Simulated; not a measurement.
# GaSe, carrier doping

Base system: GaSe (space group P6_3/mmc, No. 194; layered, stacked along the Cartesian z axis).

GaSe has the hexagonal space group P6₃/mmc (No. 194), Pearson symbol hP8. Cell: a = b = 3.769 Å, c = 15.964 Å, α = β = 90.00°, γ = 120.00°. Ga on 4f is bonded to 3 Se at 2.475 Å and to one Ga at 2.444 Å (distorted tetrahedral). Se on 4f has 3 Ga at 2.475 Å (trigonal pyramidal). (Neighbours: up to the widest gap in distance over summed covalent radii, below 1.35, at either atom; other cation-cation and far metal-metal contacts left out.)

Carriers are added at fixed cell with a uniform background; the Fermi–Dirac width is that of 300 K.

Calculations: PBE-D3(BJ)/PAW, no SOC, earlier PAW set.

Notes on the quantities. Fermi level from band edge: Fermi level relative to the doped band's edge (positive inside the band; to 0.05 eV).

| variant | Fermi level from band edge | gap between the host's bands | largest internal atomic displacement | gap character |
|---|---|---|---|---|
| undoped | – | 0.87 eV | – | direct at Γ |
| electrons 3.0×10^21 cm⁻³ | +0.65 eV | 0.87 eV | 0.038 Å | direct at Γ |
| electrons 5.0×10^21 cm⁻³ | [?] | 0.87 eV | [?] | – |
| electrons 1.0×10^22 cm⁻³ | +1.05 eV | 0.71 eV | 0.142 Å | indirect, Γ → M |
| holes 3.0×10^21 cm⁻³ | +0.85 eV | 0.85 eV | 0.017 Å | direct at Γ |
| holes 5.0×10^21 cm⁻³ | +1.05 eV | 0.83 eV | 0.030 Å | direct at Γ |
| holes 1.0×10^22 cm⁻³ | +1.40 eV | 0.70 eV | 0.078 Å | direct at Γ |

Problem. Fill in the withheld entries from the trend.

Solution. 
- electrons 5.0×10^21 cm⁻³, Fermi level from band edge: +0.75 eV
- electrons 5.0×10^21 cm⁻³, largest internal atomic displacement: 0.065 Å

Carriers are added with a uniform compensating background; total energy and stress of such cells depend on the potential's zero and are not compared; many-body gap narrowing is missing at this level. Whether these cells are dynamically stable was not tested.
